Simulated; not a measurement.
Related cells compared by their work function (top / bottom face where they differ).

Cell A: a slab of Ru (hcp, P6₃/mmc) cut along (0001), 36 atoms, hexagonal cell of 8.17 Å (57.7 Å²), symmetry P-3m1, 6.3 Å thick under 16 Å of vacuum, in-plane vectors held at the crystal's; planes from bottom to top: Ru9 × 4; all atoms within 0.5 Å of the crystal's sites, so no reconstruction; spin state with PBE: run without spin, k-point mesh 5×5×1.
```yaml
crystal:
  lattice:
    - [8.16581, 0.00000, 0.00000]
    - [4.08290, 7.07180, 0.00000]
    - [0.00000, 0.00000, 22.47272]
  atoms:
    - { symbol: Ru, position: [0.88889, 0.22222, 0.35977] }
    - { symbol: Ru, position: [0.22222, 0.22222, 0.35977] }
    - { symbol: Ru, position: [0.55556, 0.22222, 0.35977] }
    - { symbol: Ru, position: [0.88889, 0.55556, 0.35977] }
    - { symbol: Ru, position: [0.22222, 0.55556, 0.35977] }
    - { symbol: Ru, position: [0.55556, 0.55556, 0.35977] }
    - { symbol: Ru, position: [0.88889, 0.88889, 0.35977] }
    - { symbol: Ru, position: [0.22222, 0.88889, 0.35977] }
    - { symbol: Ru, position: [0.55556, 0.88889, 0.35977] }
    - { symbol: Ru, position: [0.00000, 0.00000, 0.45199] }
    - { symbol: Ru, position: [0.33333, 0.00000, 0.45199] }
    - { symbol: Ru, position: [0.66667, 0.00000, 0.45199] }
    - { symbol: Ru, position: [0.00000, 0.33333, 0.45199] }
    - { symbol: Ru, position: [0.33333, 0.33333, 0.45199] }
    - { symbol: Ru, position: [0.66667, 0.33333, 0.45199] }
    - { symbol: Ru, position: [0.00000, 0.66667, 0.45199] }
    - { symbol: Ru, position: [0.33333, 0.66667, 0.45199] }
    - { symbol: Ru, position: [0.66667, 0.66667, 0.45199] }
    - { symbol: Ru, position: [0.88889, 0.22222, 0.54801] }
    - { symbol: Ru, position: [0.22222, 0.22222, 0.54801] }
    - { symbol: Ru, position: [0.55556, 0.22222, 0.54801] }
    - { symbol: Ru, position: [0.88889, 0.55556, 0.54801] }
    - { symbol: Ru, position: [0.22222, 0.55556, 0.54801] }
    - { symbol: Ru, position: [0.55556, 0.55556, 0.54801] }
    - { symbol: Ru, position: [0.88889, 0.88889, 0.54801] }
    - { symbol: Ru, position: [0.22222, 0.88889, 0.54801] }
    - { symbol: Ru, position: [0.55556, 0.88889, 0.54801] }
    - { symbol: Ru, position: [0.00000, 0.00000, 0.64023] }
    - { symbol: Ru, position: [0.33333, 0.00000, 0.64023] }
    - { symbol: Ru, position: [0.66667, 0.00000, 0.64023] }
    - { symbol: Ru, position: [0.00000, 0.33333, 0.64023] }
    - { symbol: Ru, position: [0.33333, 0.33333, 0.64023] }
    - { symbol: Ru, position: [0.66667, 0.33333, 0.64023] }
    - { symbol: Ru, position: [0.00000, 0.66667, 0.64023] }
    - { symbol: Ru, position: [0.33333, 0.66667, 0.64023] }
    - { symbol: Ru, position: [0.66667, 0.66667, 0.64023] }
```

Cell B: a slab of Ru (hcp, P6₃/mmc) cut along (0001), 37 atoms, hexagonal cell of 8.17 Å (57.7 Å²), symmetry P3m1, 8.6 Å thick under 16 Å of vacuum, in-plane vectors held at the crystal's; planes from bottom to top: Ru9 × 4 | Sn; added, foreign or displaced atoms, above the top plane: Sn bound to 3 Ru at 2.74 Å; spin state with PBE: run without spin, k-point mesh 5×5×1.
```
Ru36Sn
1.0
    8.16581     0.00000     0.00000
    4.08290     7.07180     0.00000
    0.00000     0.00000    24.74290
Ru Sn
36 1
Direct
  0.88848   0.22243   0.32665
  0.22243   0.22243   0.32665
  0.55551   0.22231   0.32678
  0.88905   0.55524   0.32675
  0.22231   0.55551   0.32678
  0.55551   0.55551   0.32678
  0.88905   0.88905   0.32675
  0.22243   0.88848   0.32665
  0.55524   0.88905   0.32675
  0.99989   0.99989   0.41050
  0.33355   0.99989   0.41050
  0.66681   0.99971   0.41057
  0.99989   0.33355   0.41050
  0.33346   0.33346   0.41083
  0.66642   0.33346   0.41083
  0.99971   0.66681   0.41057
  0.33346   0.66642   0.41083
  0.66681   0.66681   0.41057
  0.88881   0.22226   0.49728
  0.22226   0.22226   0.49728
  0.55539   0.22255   0.49768
  0.88922   0.55489   0.49790
  0.22255   0.55539   0.49768
  0.55539   0.55539   0.49768
  0.88922   0.88922   0.49790
  0.22226   0.88881   0.49728
  0.55489   0.88922   0.49790
  0.99955   0.99955   0.58129
  0.33423   0.99955   0.58129
  0.66706   0.99921   0.58173
  0.99955   0.33423   0.58129
  0.33182   0.33182   0.58279
  0.66970   0.33182   0.58279
  0.99921   0.66706   0.58173
  0.33182   0.66970   0.58279
  0.66706   0.66706   0.58173
  0.44444   0.44444   0.67296
```

Cell C: a slab of Ru (hcp, P6₃/mmc) cut along (0001), 37 atoms, hexagonal cell of 8.17 Å (57.7 Å²), symmetry Cm, 8.1 Å thick under 16 Å of vacuum, in-plane vectors held at the crystal's; planes from bottom to top: Ru9 × 3 | SnRu8 | Ru; added, foreign or displaced atoms, within the planes: Sn bound to 9 Ru at 2.79–3.04 Å; spin state with PBE: run without spin, k-point mesh 5×5×1.
```yaml
crystal:
  lattice:
    - [8.16581, 0.00000, 0.00000]
    - [4.08290, 7.07180, 0.00000]
    - [0.00000, 0.00000, 24.59155]
  atoms:
    - { symbol: Ru, position: [0.88614, 0.21868, 0.32881] }
    - { symbol: Ru, position: [0.21911, 0.21911, 0.32825] }
    - { symbol: Ru, position: [0.55284, 0.21929, 0.32871] }
    - { symbol: Ru, position: [0.88646, 0.55209, 0.32930] }
    - { symbol: Ru, position: [0.21929, 0.55284, 0.32871] }
    - { symbol: Ru, position: [0.55243, 0.55243, 0.32933] }
    - { symbol: Ru, position: [0.88631, 0.88631, 0.32883] }
    - { symbol: Ru, position: [0.21868, 0.88614, 0.32881] }
    - { symbol: Ru, position: [0.55209, 0.88646, 0.32930] }
    - { symbol: Ru, position: [0.99716, 0.99716, 0.41351] }
    - { symbol: Ru, position: [0.33040, 0.99684, 0.41248] }
    - { symbol: Ru, position: [0.66276, 0.99747, 0.41316] }
    - { symbol: Ru, position: [0.99684, 0.33040, 0.41248] }
    - { symbol: Ru, position: [0.33003, 0.33003, 0.41300] }
    - { symbol: Ru, position: [0.66326, 0.33083, 0.41336] }
    - { symbol: Ru, position: [0.99747, 0.66276, 0.41316] }
    - { symbol: Ru, position: [0.33083, 0.66326, 0.41336] }
    - { symbol: Ru, position: [0.66402, 0.66402, 0.41418] }
    - { symbol: Ru, position: [0.88445, 0.22048, 0.50049] }
    - { symbol: Ru, position: [0.21886, 0.21886, 0.50013] }
    - { symbol: Ru, position: [0.55042, 0.22079, 0.49932] }
    - { symbol: Ru, position: [0.88712, 0.55105, 0.50084] }
    - { symbol: Ru, position: [0.22079, 0.55042, 0.49932] }
    - { symbol: Ru, position: [0.55140, 0.55140, 0.50103] }
    - { symbol: Ru, position: [0.88585, 0.88585, 0.49986] }
    - { symbol: Ru, position: [0.22048, 0.88445, 0.50049] }
    - { symbol: Ru, position: [0.55105, 0.88712, 0.50084] }
    - { symbol: Ru, position: [0.99673, 0.99673, 0.58443] }
    - { symbol: Ru, position: [0.33022, 0.98603, 0.58638] }
    - { symbol: Ru, position: [0.67300, 0.98944, 0.58510] }
    - { symbol: Ru, position: [0.98603, 0.33022, 0.58638] }
    - { symbol: Sn, position: [0.32531, 0.32531, 0.60446] }
    - { symbol: Ru, position: [0.67321, 0.31793, 0.58876] }
    - { symbol: Ru, position: [0.98944, 0.67300, 0.58510] }
    - { symbol: Ru, position: [0.31793, 0.67321, 0.58876] }
    - { symbol: Ru, position: [0.67481, 0.67481, 0.58828] }
    - { symbol: Ru, position: [0.56123, 0.56123, 0.65738] }
```

Computed with an electronic-structure code (plane waves, PAW), the program's default PAW set, cutoff 420 eV, 500 eV for r2SCAN. The structures are at rest with PBE, within the held lattices; other levels are single points on them. Neutral cells; Fermi-Dirac smearing of at most 0.10 eV in the solids, energies taken to zero width. The lattices are those relaxed with PBE, so at other levels the solids can be strained, which adds to the spread. Larger cells are relaxed from a start prepared with the learned potential CHGNet, on a coarser mesh till forces fall under 0.03 eV/Å, which some starts already meet. Cells are local rest points, mostly with their start's symmetry. The runs are scalar-relativistic, without spin-orbit coupling. No correction for cell size. A dispersion term ran beside these levels; it doesn't touch the electrons. Vacuum level less Fermi level; the slabs are metallic.

Question: Give the work function (top / bottom face where they differ) (eV) at the level PBE, cell by cell.

Answer: 
```tsv
cell	PBE
A	5.00
B	4.68 / 5.01
C	4.19 / 4.99
```

With PBE the top face's value is lowest for C and highest for A.

Question: How do the other levels compare?

Answer: 
| system | r2SCAN |
|---|---|
| A | 5.00 |
| B | 4.79 / 5.01 |
| C | 4.16 / 4.99 |

With r2SCAN the top face's value is lowest for C and highest for A.

The program is a quantum-chemistry and plane-wave code.
